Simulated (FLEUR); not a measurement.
## Short convergence ladders for KF (I4mm, 2 atoms in the cell)

```xyz
2
Lattice="0.0000 2.6884 2.6884 2.6884 0.0000 2.6884 2.6884 2.6884 0.0000" Properties=species:S:1:pos:R:3 pbc="T T T"
K      0.0000     0.0000     0.0500
F      2.6884     2.6884     2.6884
```

Base method: PBE, all-electron FLAPW (FLEUR), scalar-relativistic valence.

Base settings: Kmax = 3.8 1/bohr; GmaxXC = 11.4 1/bohr; xcFunctional = pbe; jspins = 1; l_soc = F; mode = hist; fermiSmearingEnergy = 0.00183747 Htr; mesh (inpgen div1-3) = 4 4 4; inpgen gamma flag = true; Gmax = 11.4 1/bohr.

Core times come from one kind of shared machine, to one figure; runs under 30 s give none.

**Shifted k-point meshes**

In this ladder: kpt_gamma = false.

Shifted meshes do not hold Γ, so a gap read on them misses any band edge there.

Only quantities that move along the ladder and can be compared are tabulated.

```tsv
kpt_div	free energy less the last step's (meV/atom)	gap on the mesh (eV)	core time / last (rough)
4 4 4	-0.66	6.706	0.04
6 6 6	-0.60	6.451	0.1
8 8 8	-0.09	6.359	0.2
10 10 10	0.13	6.315	0.5
12 12 12	0.19	6.292	0.8
14 14 14	0.00	6.277	1
```

Coarsest kpt_div that holds the free energy within 0.5 meV/atom of the last step, with all finer ones: 8 8 8, at about 0.2 of the last step's time; the step before is off by 0.60 meV/atom. These shifts are small and do not fall smoothly. In an insulator with so wide a gap they may stem from the finite plane-wave cutoff, which picks a different basis at each k-point, as much as from the sampling itself, so they do not show that KF needs so dense a mesh.

**The width of Fermi-Dirac smearing**

The mesh stays at the base's, so the ladder's end is converged at best in this setting alone.

Only quantities that move along the ladder and can be compared are tabulated.

```csv
fermiSmearingEnergy,free energy less the last step's (meV/atom),gap on the mesh (eV)
0.0367493 Htr,-48.43,6.328
0.0183747 Htr,-0.36,6.237
0.00734986 Htr,0.00,6.236
0.00367493 Htr,0.00,6.236
0.00073499 Htr,0.00,6.236
```

Widest fermiSmearingEnergy that holds the free energy within 5 meV/atom of the last step, with all finer ones: 0.0183747 Htr; the step before is off by 48 meV/atom.

Widest fermiSmearingEnergy that holds the gap on the mesh within 0.01 eV of the last step, with all finer ones: 0.0183747 Htr; the step before is off by 0.093 eV.

On the base run: the starting cell has typed, rounded lattice constants, without a prior relaxation at this level. Its lattice was rescaled by up to half a per cent. One atom was moved a little off its site on purpose. Values depend on the basis (sphere radii, cutoffs, local orbitals), which need not be converged.

Left out of this page: 1 run of the series failed or unconverged.
